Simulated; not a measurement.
Results of B3LYP (VWN-RPA form) (PAW) for SiF4 (I-43m, No. 217, 5 atoms in the cell).

Settings: plane-wave cutoff 460 eV, 6×6×6 k mesh, Fermi–Dirac smearing 0.01 eV, scalar-relativistic PAW data made under PBE.

Cell (measured lattice):

```yaml
crystal:
  lattice:
    - [-2.72929, 2.72929, 2.72929]
    - [2.72929, -2.72929, 2.72929]
    - [2.72929, 2.72929, -2.72929]
  atoms:
    - { symbol: Si, position: [0.00000, 0.00000, 0.00000] }
    - { symbol: F, position: [0.67000, 0.67000, 0.67000] }
    - { symbol: F, position: [0.00000, 0.00000, 0.33000] }
    - { symbol: F, position: [0.00000, 0.33000, 0.00000] }
    - { symbol: F, position: [0.33000, 0.00000, 0.00000] }
```

Task: Estimate the band gap and smallest direct gap on the k points sampled that the calculation returns.

Result: 
* **band gap**: 10.41 eV (on the SCF k mesh) (indirect)
* **smallest direct gap on the k points sampled**: 10.98 eV

Note: cell and atoms aren't relaxed at this level (largest force component 0.06 eV/Å, pressure 1.1 GPa).

Static lattice: no zero-point or thermal effects.

Cost on a shared machine: about 100 core-seconds (a rough figure).

The program is a code for electronic structure.
